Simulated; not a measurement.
Start from ZrAl₃ (space group I4/mmm, No. 139; a = 3.9855 Å, c = 17.1750 Å). Axes: x, y, z lie along a, b, c of the conventional cell.

Structures relaxed with PBEsol (PAW; 420 eV plane waves; no SOC).

Base:

Simulated powder pattern, Cu Kα, λ = 1.54184 Å (kinematic, ideal powder, no thermal factors, no anomalous dispersion; the 10 strongest lines at most, above 2 %, up to 2θ = 90°):

| 2θ (°) | I/Imax (%) | hkl |
|---|---|---|
| 20.69 | 16 | (004) |
| 22.91 | 30 | (101) |
| 31.75 | 12 | (110) |
| 34.47 | 15 | (105) |
| 38.20 | 100 | (114) |
| 42.09 | 18 | (008) |
| 45.52 | 30 | (200) |
| 63.72 | 21 | (208) |
| 74.33 | 12 | (1 1 12) |
| 79.21 | 23 | (314) |

It is then changed as follows: strain tensor (xx, yy, zz, yz, xz, xy) = (+0.41, +0.95, +1.62, +0.47, −0.84, −0.91) %; the atoms relax in the strained cell.

After the change:

Simulated powder pattern, Cu Kα, λ = 1.54184 Å (kinematic, ideal powder, no thermal factors, no anomalous dispersion; the 10 strongest lines at most, above 2 %, up to 2θ = 90°):

```json
[
 {"2θ (°)": "20.36", "d (Å)": "4.363", "I/Imax (%)": "64", "hkl": "(004)"},
 {"2θ (°)": "22.64", "d (Å)": "3.928", "I/Imax (%)": "29", "hkl": "(011)"},
 {"2θ (°)": "22.72", "d (Å)": "3.913", "I/Imax (%)": "57", "hkl": "(1 0 -1)"},
 {"2θ (°)": "37.25", "d (Å)": "2.414", "I/Imax (%)": "100", "hkl": "(-1 1 4)"},
 {"2θ (°)": "37.90", "d (Å)": "2.374", "I/Imax (%)": "96", "hkl": "(1 -1 4)"},
 {"2θ (°)": "37.98", "d (Å)": "2.369", "I/Imax (%)": "95", "hkl": "(1 1 -4)"},
 {"2θ (°)": "38.17", "d (Å)": "2.358", "I/Imax (%)": "94", "hkl": "(114)"},
 {"2θ (°)": "41.39", "d (Å)": "2.181", "I/Imax (%)": "71", "hkl": "(008)"},
 {"2θ (°)": "45.07", "d (Å)": "2.011", "I/Imax (%)": "59", "hkl": "(020)"},
 {"2θ (°)": "45.33", "d (Å)": "2.000", "I/Imax (%)": "58", "hkl": "(200)"}
]
```

The indices refer to the base's conventional cell; one index is shown for lines that coincide. The space group is now P-1 (No. 2).

No phonon test of stability was made. All final runs are without spin polarisation.
